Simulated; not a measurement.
Base system: PtSe₂ in the CdI2 type structure (space group P-3m1, No. 164; a = 3.7385 Å, c = 4.6350 Å; layered; relaxed with 0.1 eV smearing). Axes: x lies along a and z along c of the hexagonal cell.

Computed with Kohn–Sham DFT with the PBEsol-D3(BJ) functional, run with PAW and 420 eV plane waves, spin-orbit coupling left out. At this level the layers are bound too strongly: c comes out far shorter than measured, so the stiffness along c, and with it B, is that of an overbound cell and too high for real PtSe₂.

One thing is altered: every lattice vector is shortened by 1.50 %, atoms relaxed at fixed cell.

Problem. Predict the stress tensor and what it implies for the stiffness.

Solution. Stress of the strained cell less that of the base (GPa, compression positive):
```
    5.9     0.0     0.0
    0.0     5.9     0.0
    0.0     0.0     3.8
```

Then B = −ΔP/(ΔV/V₀) with ΔV/V₀ = -0.0443 gives secant stiffness values (nonlinear terms included at this strain): B (at held cell shape, above the free-shape value) ≈ 116 GPa.

As a check, the harmonic strain energy −½ V₀ Δσ:ε is 14 meV/atom; the computed energy rise is 13 meV/atom.

Whether these cells are dynamically stable was not tested. The final runs are not spin-polarised.
